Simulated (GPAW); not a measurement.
**Worked example: self-consistent single point of a (111) slab of Yb (cut from a parent of space group no. 225; 2 atoms in the cell) in GPAW**

Level of theory: PBE, GPAW PAW datasets PBE (gpaw-data 1.0.1) (plane waves; GPAW).

This input was run:

```python
from ase import Atoms
from ase.units import GPa
from gpaw import GPAW

atoms = Atoms(['Yb', 'Yb'],
              cell=[[3.894320, 0.000000, 0.000000],
                    [1.947160, 3.372580, 0.000000],
                    [0.000000, 0.000000, 17.179692]],
              scaled_positions=[[0.000000, 0.000000, 0.407458],
                                [0.333333, 0.333333, 0.592542]],
              pbc=True)

calc = GPAW(mode={'name': 'pw', 'ecut': 850},
            xc='PBE',
            kpts=(5, 5, 1),
            occupations={'name': 'fermi-dirac', 'width': 0.1},
            nbands=-8,
            convergence={'density': 1e-05},
            symmetry={'symmorphic': False, 'tolerance': 0.0005},
            maxiter=100,
            txt='-')

atoms.calc = calc

energy = atoms.get_potential_energy()
print('Energy (eV):', round(energy, 6))
forces = atoms.get_forces()
print('Forces (eV/Ang):')
print(forces.round(5))
stress = atoms.get_stress()
print('Stress (GPa, Voigt):', (stress / GPa).round(4))
```

Output (repeated stretches shortened):

```
Input parameters:
  convergence: {density: 1e-05}
  kpts: [5 5 1]
  maxiter: 100
  mode: {ecut: 850,
         name: pw}
  nbands: -8
  occupations: {name: fermi-dirac,
                width: 0.1}
  symmetry: {symmorphic: False,
             tolerance: 0.0005}
  xc: PBE

species:
  Yb:
    name: Ytterbium
    Z: 70.0
    valence: 24
    core: 46
    charge: 0.0
    file: Yb.PBE.gz

    # Using partial waves for Yb as LCAO basis

Reference energy: -765170.545283  # eV

Spin-paired calculation

Convergence criteria:
 Maximum [total energy] change in last 3 cyles: 0.0005 eV / valence electron
 Maximum integral of absolute [dens]ity change: 1e-05 electrons / valence electron
 Maximum integral of absolute [eigenst]ate change: 4e-08 eV^2 / valence electron
 Maximum number of scf [iter]ations: 100

Symmetries present (total): 12
Symmetries with fractional translations: 6
25 k-points: 5 x 5 x 1 Monkhorst-Pack grid
5 k-points in the irreducible part of the Brillouin zone
       k-points in crystal coordinates                weights
   0:     0.00000000    0.00000000    0.00000000          1/25
   1:     0.20000000    0.20000000    0.00000000          6/25
   2:     0.40000000   -0.20000000    0.00000000          6/25
   3:     0.40000000    0.20000000    0.00000000          6/25
   4:     0.40000000    0.40000000    0.00000000          6/25

Wave functions: Plane wave expansion
  Cutoff energy: 850.000 eV
  Number of coefficients (min, max): 12668, 12722
  Pulay-stress correction: 0.000000 eV/Ang^3 (de/decut=0.000000)

Occupation numbers: Fermi-Dirac:
  width: 0.1000  # eV

Eigensolver

Densities:
  Coarse grid: 27*27*120 grid
  Fine grid: 54*54*240 grid
  Total Charge: 0.000000

Density mixing:
  Method: separate
  Backend: pulay
  Linear mixing parameter: 0.05
  old densities: 5
  Damping of long wavelength oscillations: 50

Hamiltonian:
  XC and Coulomb potentials evaluated on a 54*54*240 grid
  External potential:
    NoExternalPotential

XC parameters: PBE with 2 nearest neighbor stencil

Number of atoms: 2
Number of atomic orbitals: 40
Number of bands in calculation: 32
Number of valence electrons: 48
Bands to converge: occupied

Density initialized from atomic densities
  32 bands from LCAO basis set

Atomic positions and initial magnetic moments

Positions:
   0 Yb     0.000000    0.000000    7.000003    ( 0.0000,  0.0000,  0.0000)
   1 Yb     1.947158    1.124192   10.179689    ( 0.0000,  0.0000,  0.0000)

Unit cell:
           periodic     x           y           z      points  spacing
  1. axis:    yes    3.894320    0.000000    0.000000    27     0.1249
  2. axis:    yes    1.947160    3.372580    0.000000    27     0.1249
  3. axis:    yes    0.000000    0.000000   17.179692   120     0.1432

  Lengths:   3.894320   3.894320  17.179692
  Angles:   90.000000  90.000000  60.000000

Effective grid spacing dv^(1/3) = 0.1371

     iter     time        total  log10-change:
                         energy   eigst   dens
iter:   1 --:--:--    -7.451731
iter:   2 --:--:--    -2.599515   -0.40  -0.91
iter:   3 --:--:--    -2.270260   -1.71  -1.57
iter:   4 --:--:--    -2.067323   -0.95  -1.62
iter:   5 --:--:--    -1.709561   -2.27  -1.34
iter:   6 --:--:--    -1.614136   -3.04  -1.52
iter:   7 --:--:--    -2.834966   -1.87  -1.62
iter:   8 --:--:--    -1.532431   -1.44  -1.14
iter:   9 --:--:--    -1.549345   -2.41  -2.23
iter:  10 --:--:--    -1.550767c  -3.25  -2.43
iter:  11 --:--:--    -1.559759c  -3.70  -2.42
iter:  12 --:--:--    -1.589963   -3.22  -2.45
iter:  13 --:--:--    -1.582164   -4.18  -2.46
iter:  14 --:--:--    -1.541590   -3.01  -2.64
iter:  15 --:--:--    -1.562503   -3.68  -2.64
iter:  16 --:--:--    -1.564022c  -4.78  -3.25
iter:  17 --:--:--    -1.559192c  -4.89  -3.19
iter:  18 --:--:--    -1.559223c  -5.15  -3.33
iter:  19 --:--:--    -1.560224c  -5.47  -3.42
iter:  20 --:--:--    -1.559484c  -5.68  -3.64
iter:  21 --:--:--    -1.559085c  -6.27  -3.69
iter:  22 --:--:--    -1.559396c  -6.52  -3.74
iter:  23 --:--:--    -1.559510c  -6.28  -3.84
iter:  24 --:--:--    -1.559433c  -6.69  -4.09
iter:  25 --:--:--    -1.559360c  -6.83  -4.23
iter:  26 --:--:--    -1.559277c  -6.56  -4.35
iter:  27 --:--:--    -1.559254c  -7.18  -4.46
iter:  28 --:--:--    -1.559276c  -7.71c -4.91
iter:  29 --:--:--    -1.559278c  -8.66c -5.11c

Converged after 29 iterations.

Dipole moment: (-2.712107, -1.565835, -0.000000) |e|*Ang

Energy contributions relative to reference atoms: (reference = -765170.545283)

Kinetic:        -38.097540
Potential:      +36.265195
External:        +0.000000
XC:              +0.002266
Entropy (-ST):   -0.155381
Local:           +0.348492
SIC:             +0.000000
--------------------------
Free energy:     -1.636969
Extrapolated:    -1.559278

Showing only first 2 kpts
 Kpt  Band  Eigenvalues  Occupancy
  0    22     -0.10933    1.97837
  0    23     -0.10803    1.97809
  0    24      0.36183    0.90259
  0    25      0.93692    0.00522

  1    22     -0.13799    1.98372
  1    23     -0.12886    1.98218
  1    24      0.50013    0.34203
  1    25      1.21851    0.00031

Fermi level: 0.34229

Gap: 0.391 eV
Transition (v -> c):
  (s=0, k=2, n=23, [0.40, -0.20, 0.00]) -> (s=0, k=0, n=24, [0.00, 0.00, 0.00])
Direct/indirect transitions are different
Direct gap: 0.470 eV
Transition at: (s=0, k=0, n=23, [0.00, 0.00, 0.00])
Energy (eV): -1.559278

Forces in eV/Ang:
  0 Yb   -0.00000    0.00000    0.32088
  1 Yb    0.00000    0.00000   -0.32088

Stress tensor:
     0.003306     0.000000     0.000000
     0.000000     0.003306     0.000000
     0.000000     0.000000     0.004563
Stress (GPa, Voigt): [0.5296 0.5296 0.7312 0.     0.     0.    ]
```

The run converged in 29 iterations. GPAW prints stress with tension positive.

The starting cell has typed, rounded lattice constants, without a prior relaxation at this level. The slab is cut from that crystal, and its faces are unrelaxed. Its lattice was rescaled by up to half a per cent. Spin-orbit coupling is off. Spin polarisation is off. The log's line on a gap gives a spacing of levels on this mesh, which the program prints for metals too.

Cost on one core of a shared machine: roughly 2 min.
